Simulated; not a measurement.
# SnSe (Cmcm, No. 63, 4 atoms in the cell; start mp-2168; a measured phase of this formula has another space group)

Calculation: PBE0 (PAW).

Numerical settings: plane-wave cutoff 460 eV, 6×6×6 k mesh, Fermi–Dirac smearing 0.01 eV, scalar-relativistic PAW data made under PBE.

Cell (relaxed with PBEsol):

```
CELL_PARAMETERS angstrom
      2.10717    -5.76346     0.00000
      2.10717     5.76346     0.00000
      0.00000     0.00000     4.20088
ATOMIC_POSITIONS crystal
  Sn 0.12278 0.87722 0.25000
  Sn 0.87722 0.12278 0.75000
  Se 0.35874 0.64126 0.25000
  Se 0.64126 0.35874 0.75000
```

```
Property                                       Value
-------------------------------------------  -------
band gap                                     0.91 eV
smallest direct gap on the k points sampled  1.09 eV
Γ–Γ gap                                      5.43 eV
```

Note: cell and atoms aren't relaxed at this level (largest force component 0.20 eV/Å, pressure 1.7 GPa).

Spin–orbit coupling is not included.

Static lattice: no zero-point or thermal effects.

A start named mp-… is a Materials Project structure, which need not be a measured phase.
